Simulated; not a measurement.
Cost and result by functional for the surface energy, mean of two unlike faces, of the (101) surface of NbAs in its 1x1 cell (cut with top plane As, bottom plane Nb), outermost plane spacing 0.83 Å in the ideal cut (one of several cuts of this face), in the program (plane waves, PAW). Single points on the PBE structure, on one kind of machine; costs are rough ratios of the slab run's core time (references not counted) to the cheapest single point. r2SCAN's cost holds its higher cutoff (500 against 420 eV). Differences are taken against r2SCAN for comparison alone: no measured value is at hand, so the table doesn't rank accuracy.

Slab: 16 atoms, As8Nb8, 12.2 Å thick at the start; k 11x6x1, smearing 0.1 eV, dipole-corrected; all atoms relaxed; held to the part of the start's symmetry that mesh and held atoms allow; no spin, no spin-orbit, no U. These notes are the PBE run's.

| functional | relative cost | surface energy, mean of two unlike faces, (J/m²) | less r2SCAN (J/m²) |
|---|---|---|---|
| RPBE | 1 | 2.05 | -0.38 |
| LDA | 1 | 2.67 | 0.24 |
| PBEsol | 1 | 2.54 | 0.12 |
| r2SCAN | 2 | 2.43 | 0.00 |
| PBE (the relaxed run's value) | – | 2.24 | -0.19 |

The values span 0.62 J/m², while the single points' costs differ by a factor of roughly 2. Differences are of unrounded values.

The program is a code for electronic structure.
